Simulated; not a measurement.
Structure of amorphous Si30O66 on silicon (001) (periodic cell): The first 63 atoms are the crystal; the cell repeats, so the film has two interfaces. The lateral cell is the crystal's; the film's thickness and make-up were set by hand, and it can trade atoms with the crystal's faces.

The film was packed at random, melted and quenched on the CHGNet potential while the crystal's atoms were held, annealed with the faces free, and all was then relaxed with DFT. O atoms were pushed apart under 1.9 Å during the dynamics, to hinder bonds among them. The hot cell started wider than the set density and was brought back towards it in steps. It is the lowest in DFT energy of 4 quenches. It is a model cell: composition and starting density were chosen by hand. No dispersion term was used.

```yaml
crystal:
  lattice:
    - [11.60333, 0.00000, 0.00000]
    - [0.00000, 11.60333, 0.00000]
    - [0.00000, 0.00000, 20.84622]
  atoms:
    - { symbol: Si, position: [0.17560, 0.07054, 0.01991] }
    - { symbol: Si, position: [0.16895, 0.27667, 0.02795] }
    - { symbol: Si, position: [0.11065, 0.70685, 0.05955] }
    - { symbol: Si, position: [0.51537, 0.00127, 0.01531] }
    - { symbol: Si, position: [0.48103, 0.36360, 0.02596] }
    - { symbol: Si, position: [0.46173, 0.63726, 0.01740] }
    - { symbol: Si, position: [0.82808, 0.97684, 0.01775] }
    - { symbol: Si, position: [0.85321, 0.40048, 0.02780] }
    - { symbol: Si, position: [0.81493, 0.69961, 0.00255] }
    - { symbol: Si, position: [0.00821, 0.00397, 0.07309] }
    - { symbol: Si, position: [0.00364, 0.31729, 0.08634] }
    - { symbol: Si, position: [0.94611, 0.58703, 0.06125] }
    - { symbol: Si, position: [0.34078, 0.01311, 0.07722] }
    - { symbol: Si, position: [0.32494, 0.32967, 0.09278] }
    - { symbol: Si, position: [0.30537, 0.66857, 0.09115] }
    - { symbol: Si, position: [0.66995, 0.99617, 0.08667] }
    - { symbol: Si, position: [0.66907, 0.33901, 0.07268] }
    - { symbol: Si, position: [0.64507, 0.67016, 0.06769] }
    - { symbol: Si, position: [0.99814, 0.15279, 0.14864] }
    - { symbol: Si, position: [0.99261, 0.48097, 0.15300] }
    - { symbol: Si, position: [0.02355, 0.83668, 0.13821] }
    - { symbol: Si, position: [0.34489, 0.16319, 0.15191] }
    - { symbol: Si, position: [0.32069, 0.49827, 0.15276] }
    - { symbol: Si, position: [0.33794, 0.84279, 0.14742] }
    - { symbol: Si, position: [0.67297, 0.17305, 0.14282] }
    - { symbol: Si, position: [0.65733, 0.50325, 0.13931] }
    - { symbol: Si, position: [0.66705, 0.82388, 0.14153] }
    - { symbol: Si, position: [0.17220, 0.16361, 0.21036] }
    - { symbol: Si, position: [0.15762, 0.50178, 0.21632] }
    - { symbol: Si, position: [0.17213, 0.84615, 0.21702] }
    - { symbol: Si, position: [0.51381, 0.16108, 0.21364] }
    - { symbol: Si, position: [0.49503, 0.49188, 0.21035] }
    - { symbol: Si, position: [0.50726, 0.82384, 0.21074] }
    - { symbol: Si, position: [0.83176, 0.16551, 0.21169] }
    - { symbol: Si, position: [0.82147, 0.49281, 0.20883] }
    - { symbol: Si, position: [0.84276, 0.82620, 0.19704] }
    - { symbol: Si, position: [0.16902, 0.01248, 0.28605] }
    - { symbol: Si, position: [0.18305, 0.33130, 0.27492] }
    - { symbol: Si, position: [0.16170, 0.66842, 0.27726] }
    - { symbol: Si, position: [0.50925, 0.98975, 0.27547] }
    - { symbol: Si, position: [0.51055, 0.32481, 0.27944] }
    - { symbol: Si, position: [0.49254, 0.65546, 0.27536] }
    - { symbol: Si, position: [0.82731, 0.99013, 0.26746] }
    - { symbol: Si, position: [0.83332, 0.33253, 0.27835] }
    - { symbol: Si, position: [0.82785, 0.66606, 0.26502] }
    - { symbol: Si, position: [0.98205, 0.03084, 0.33666] }
    - { symbol: Si, position: [0.96688, 0.33687, 0.36770] }
    - { symbol: Si, position: [0.98548, 0.66827, 0.33342] }
    - { symbol: Si, position: [0.34829, 0.98897, 0.34403] }
    - { symbol: Si, position: [0.34388, 0.33349, 0.34282] }
    - { symbol: Si, position: [0.32710, 0.66142, 0.34305] }
    - { symbol: Si, position: [0.66997, 0.97443, 0.34297] }
    - { symbol: Si, position: [0.67482, 0.30914, 0.34397] }
    - { symbol: Si, position: [0.66593, 0.63691, 0.33195] }
    - { symbol: Si, position: [0.91619, 0.16641, 0.41501] }
    - { symbol: Si, position: [0.90677, 0.54914, 0.41534] }
    - { symbol: Si, position: [0.02744, 0.81508, 0.40402] }
    - { symbol: Si, position: [0.32610, 0.20193, 0.42909] }
    - { symbol: Si, position: [0.35533, 0.49892, 0.40609] }
    - { symbol: Si, position: [0.30163, 0.82732, 0.40577] }
    - { symbol: Si, position: [0.71253, 0.14075, 0.40516] }
    - { symbol: Si, position: [0.72177, 0.47401, 0.40271] }
    - { symbol: Si, position: [0.66467, 0.79349, 0.39813] }
    - { symbol: Si, position: [0.00271, 0.85062, 0.81054] }
    - { symbol: Si, position: [0.42694, 0.81453, 0.91727] }
    - { symbol: Si, position: [0.92333, 0.76697, 0.61798] }
    - { symbol: Si, position: [0.59555, 0.31074, 0.83477] }
    - { symbol: Si, position: [0.31679, 0.73884, 0.54484] }
    - { symbol: Si, position: [0.54467, 0.22471, 0.51343] }
    - { symbol: Si, position: [0.23742, 0.50502, 0.54253] }
    - { symbol: Si, position: [0.10558, 0.14454, 0.52392] }
    - { symbol: Si, position: [0.88740, 0.49586, 0.63865] }
    - { symbol: Si, position: [0.16902, 0.79343, 0.92253] }
    - { symbol: Si, position: [0.87109, 0.71611, 0.48501] }
    - { symbol: Si, position: [0.35268, 0.72900, 0.68604] }
    - { symbol: Si, position: [0.75004, 0.96759, 0.79362] }
    - { symbol: Si, position: [0.17170, 0.90847, 0.70425] }
    - { symbol: Si, position: [0.71770, 0.20150, 0.73466] }
    - { symbol: Si, position: [0.70356, 0.46553, 0.52084] }
    - { symbol: Si, position: [0.68118, 0.11285, 0.91894] }
    - { symbol: Si, position: [0.12361, 0.37787, 0.60549] }
    - { symbol: Si, position: [0.51815, 0.86221, 0.77410] }
    - { symbol: Si, position: [0.07800, 0.61039, 0.74893] }
    - { symbol: Si, position: [0.79642, 0.42403, 0.77641] }
    - { symbol: Si, position: [0.56071, 0.29674, 0.62544] }
    - { symbol: Si, position: [0.90386, 0.50697, 0.90635] }
    - { symbol: Si, position: [0.37976, 0.08959, 0.72619] }
    - { symbol: Si, position: [0.10150, 0.88943, 0.59625] }
    - { symbol: Si, position: [0.16837, 0.53151, 0.88082] }
    - { symbol: Si, position: [0.35651, 0.32861, 0.89695] }
    - { symbol: Si, position: [0.34346, 0.46557, 0.63757] }
    - { symbol: Si, position: [0.14741, 0.18683, 0.92061] }
    - { symbol: Si, position: [0.52926, 0.63539, 0.48545] }
    - { symbol: O, position: [0.09409, 0.31566, 0.33642] }
    - { symbol: O, position: [0.83164, 0.75711, 0.55726] }
    - { symbol: O, position: [0.78458, 0.79139, 0.43965] }
    - { symbol: O, position: [0.98289, 0.14839, 0.48534] }
    - { symbol: O, position: [0.12468, 0.79512, 0.99670] }
    - { symbol: O, position: [0.87248, 0.90593, 0.81097] }
    - { symbol: O, position: [0.80175, 0.46103, 0.57734] }
    - { symbol: O, position: [0.66659, 0.24793, 0.89421] }
    - { symbol: O, position: [0.43964, 0.68253, 0.94314] }
    - { symbol: O, position: [0.82771, 0.84090, 0.98811] }
    - { symbol: O, position: [0.31924, 0.83036, 0.48575] }
    - { symbol: O, position: [0.48096, 0.49973, 0.00472] }
    - { symbol: O, position: [0.26867, 0.47144, 0.46797] }
    - { symbol: O, position: [0.22993, 0.38557, 0.66092] }
    - { symbol: O, position: [0.67420, 0.25794, 0.66469] }
    - { symbol: O, position: [0.60032, 0.21449, 0.77702] }
    - { symbol: O, position: [0.48643, 0.53034, 0.43739] }
    - { symbol: O, position: [0.81429, 0.48788, 0.70630] }
    - { symbol: O, position: [0.35253, 0.58769, 0.67934] }
    - { symbol: O, position: [0.07814, 0.93034, 0.76164] }
    - { symbol: O, position: [0.11385, 0.24577, 0.57810] }
    - { symbol: O, position: [0.84559, 0.62985, 0.93252] }
    - { symbol: O, position: [0.06678, 0.85416, 0.88067] }
    - { symbol: O, position: [0.19981, 0.66111, 0.90385] }
    - { symbol: O, position: [0.46407, 0.98847, 0.75775] }
    - { symbol: O, position: [0.87916, 0.48552, 0.82930] }
    - { symbol: O, position: [0.48311, 0.82347, 0.84632] }
    - { symbol: O, position: [0.00198, 0.77006, 0.47727] }
    - { symbol: O, position: [0.60980, 0.34970, 0.54804] }
    - { symbol: O, position: [0.42843, 0.25814, 0.47654] }
    - { symbol: O, position: [0.99205, 0.43498, 0.42646] }
    - { symbol: O, position: [0.79581, 0.07913, 0.96254] }
    - { symbol: O, position: [0.84939, 0.39943, 0.94733] }
    - { symbol: O, position: [0.43007, 0.29893, 0.96170] }
    - { symbol: O, position: [0.46130, 0.34630, 0.84428] }
    - { symbol: O, position: [0.76257, 0.06826, 0.73646] }
    - { symbol: O, position: [0.65894, 0.86974, 0.76806] }
    - { symbol: O, position: [0.82105, 0.28575, 0.76134] }
    - { symbol: O, position: [0.16228, 0.84727, 0.39952] }
    - { symbol: O, position: [0.00429, 0.71563, 0.78759] }
    - { symbol: O, position: [0.24022, 0.78311, 0.72426] }
    - { symbol: O, position: [0.29303, 0.86026, 0.91475] }
    - { symbol: O, position: [0.04423, 0.50102, 0.91461] }
    - { symbol: O, position: [0.96052, 0.93683, 0.39654] }
    - { symbol: O, position: [0.47129, 0.76643, 0.72222] }
    - { symbol: O, position: [0.38291, 0.08320, 0.40169] }
    - { symbol: O, position: [0.21295, 0.16681, 0.47296] }
    - { symbol: O, position: [0.69263, 0.02809, 0.85651] }
    - { symbol: O, position: [0.27507, 0.21726, 0.88156] }
    - { symbol: O, position: [0.34133, 0.79496, 0.61547] }
    - { symbol: O, position: [0.56256, 0.09398, 0.96017] }
    - { symbol: O, position: [0.63420, 0.58700, 0.53101] }
    - { symbol: O, position: [0.26225, 0.01690, 0.70645] }
    - { symbol: O, position: [0.99627, 0.40668, 0.63660] }
    - { symbol: O, position: [0.63968, 0.15103, 0.47619] }
    - { symbol: O, position: [0.10832, 0.02004, 0.56167] }
    - { symbol: O, position: [0.66534, 0.42547, 0.80736] }
    - { symbol: O, position: [0.49993, 0.88407, 0.97146] }
    - { symbol: O, position: [0.51096, 0.18311, 0.58663] }
    - { symbol: O, position: [0.55891, 0.75806, 0.45031] }
    - { symbol: O, position: [0.42821, 0.65472, 0.53664] }
    - { symbol: O, position: [0.46760, 0.39008, 0.65060] }
    - { symbol: O, position: [0.15094, 0.53523, 0.80320] }
    - { symbol: O, position: [0.27431, 0.44482, 0.89926] }
    - { symbol: O, position: [0.93816, 0.62599, 0.63049] }
    - { symbol: O, position: [0.20879, 0.64606, 0.54512] }
```

These are PBE, scalar-relativistic without spin-orbit coupling (plane waves to 420 eV, PAW) values and carry that method's errors. Sampling: a 2×2×1 Γ-centred mesh; Fermi-Dirac width 0.05 eV; no spin polarisation. On the 2D mesh stress components reach 0.6 GPa and force components 0.22 eV/Å. The crystal spans z = 0.1 to 8.9 Å (c = 20.8 Å).

Cooling (nominally 370 K/ps over its main leg) ran many orders faster than in experiment, which tends to leave more defects and strain. Values belong to this one cell and scatter from quench to quench.

log10 of the states by slice (weights in the atoms' Voronoi cells, binned by the atoms' height, so slices without atoms are blank; states per eV and 1 Å slice, plus 0.01; Gaussian width 0.15 eV), x = z in Å, y = E - EF in eV:

```
|@@%%@@#@@##***=*==+#*|
|@@%%@@#@@###*#+#+=+#*|
|%@%%@@#@@#####*%*++#*|
|%@%%@@#@@#####*%+=+**|
|%@%%@@*@%#####+%=-=**|
|%@#%@%*@%##*#*+*-:=*+|
|#%##%%*%%**++=:-..-++|
|#%##%%+%%+*+*-::..:==|
|*#*#%#*#%+**%==--::==|
|*#+*##*##+*+#=-::.:=-|
|*+-=++==+-=-=. .  -*:|
|#+:++-.--..    .  =#-|
|+=.--: :.         :=.|
|*#=++=:=-...- ..  :=-|
|%%+*#*=*+-=+#-+=:.+*+|
|%%*#%#+##=++#=++-:=*+|
|%@##%%*%%=+==+-%*-+*+|
|%@##%%*%%++=-+-%*-+**|
|%@%%@%#@%**++++#=-=**|
|%@%%@%#@@**###*%=-=**|
|%@%%@@#@%*****=*::=**|
|%@%%@@#@%**+*-==:-=**|
|%@%%@@#@%***#=**--=*#|
|%@%%@@#%%**+*=+=-=+*#|
|%%%%@@*%%***+*=*#*%#%|
|%@%%@@*%%####%#%@%@@@|
|%%%%@@*%%##%%%%@@@@@@|
|%%##%%*%@%%%%%%@@@@@@|
|%%##%%*%@@@@%%%@@@@@@|
|%%*#%%+%@@@@@@%@@@@@@|
|%%*#%#+%@@@@@@@@@@@@@|
|%%*#%#+%@@@@@@@@@@@@@|
|%%*###+%@@@@@@%@@@@@@|
|%%*###*%@@@@@@%@@@%@@|
|%%*#%#*%@@@@@@%@%@%@@|
```
Scale: ten equal steps from -1.987 (start of ' ') to 0.9535 (end of '@'), in the order ' .:-=+*#%@'; x runs from 0.496 to 20.3, y from -6.00 (bottom) to 2.50 (top).

The film has filled gap states; no band offsets are read from this model.
